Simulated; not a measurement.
The reference is MgO in the rock salt structure (space group Fm-3m, No. 225; a = 4.214 Å). Axes: x, y, z lie along the cube axes.

Method: PBEsol (PAW; 420 eV plane waves; no SOC).

Before the change:

| Property | Result |
|---|---|
| Gap character | direct at Γ |
| Shortest interatomic distance | 2.107 Å |

Perturbation: uniaxial strain ε_zz = −3.00 %, all other strain components held at zero, atoms relaxed at fixed cell.

Question: Predict the new energy relative to the base.

Answer: The energy goes up by 8.8 meV/atom.

Question: Predict the new gap character.

Answer: The gap character stays direct at Γ.

Stability against distortions was not tested. k-point labels follow each cell's own Brillouin zone.
